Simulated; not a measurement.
# Amorphous In22WO36

It comes from a melt-quench run on a machine-learned potential (CHGNet), relaxed afterwards by DFT. O atoms were pushed apart under 1.9 Å during the dynamics, to hinder bonds among them. The hot cell started wider than the set density and was brought back towards it in steps. It is the lowest in DFT energy of 2 quenches. It is a model cell: composition and starting density were chosen by hand, and all elements were melted together. No dispersion term was used.

Methods: PBE, scalar-relativistic without spin-orbit coupling; r2SCAN, scalar-relativistic without spin-orbit coupling; HSE06, scalar-relativistic without spin-orbit coupling. Geometry, pressure, stress and energy are those of the PBE run. Its sampling: a 2×2×2 Γ-centred mesh; Fermi-Dirac width 0.02 eV; no spin polarisation. Other functionals are single points at the zone centre (r2SCAN at 500 eV; exact exchange cut at the cell's faces), free to take moments where seeds were set. At PBE the levels at the filled edge of the gap are localised (band-tail or defect states).

```json
{
  "number_of_atoms_in_the_cell": "59",
  "Density (volume relaxed, without dispersion)": "6.62 g/cm³",
  "volume_per_atom": "13.97 Å³",
  "Pressure on a 2×2×2 Γ-centred mesh": "2.0 kbar",
  "Largest force and stress component on that mesh (the relaxation ran on the zone centre alone)": "0.12 eV/Å and 2.0 GPa",
  "Energy relative to bixbyite In2O3 + WO3 (P4/nmm) (lowest mix at this level among the phases computed, not always the ambient ones)": "0.164 eV/atom",
  "Level gap on a 2×2×2 Γ-centred mesh (PBE)": "0.42 eV",
  "Level gap at the zone centre (PBE)": "0.47 eV",
  "Level gap at the zone centre (r2SCAN)": "0.87 eV",
  "Level gap at the zone centre (HSE06)": "1.85 eV"
}
```

Cut-offs for bonds: In-In 3.12 Å, In-W 3.08 Å, In-O 2.88 Å, W-W 3.04 Å, W-O 2.51 Å, O-O 1.58 Å. Two cations that share two anions don't count as bonded, nor two that share one unless they lie closer than In-In 3.04 Å, In-W 3.00 Å, W-W 2.95 Å.

```json
{
  "Mean coordination of In by anions": "5.68 (1 with 4, 6 with 5, 14 with 6, 1 with 7)",
  "Mean coordination of W by anions": "6.00 (1 with 6)",
  "Mean coordination of O": "3.64 (2 with 2, 9 with 3, 25 with 4)",
  "Mean In-O bond": "2.226 Å (spread 0.136 Å, 125 counted)",
  "Mean W-O bond": "1.979 Å (spread 0.187 Å, 6 counted)"
}
```

Its density started from a set value of 6.68 g/cm³. Cooling (nominally 51 K/ps over its main leg) ran many orders faster than in experiment, which tends to leave more defects and strain. Values belong to this one cell and scatter from quench to quench. The volume was free in the relaxation, at fixed shape. Stress components on the final sampling reach 2.0 GPa.
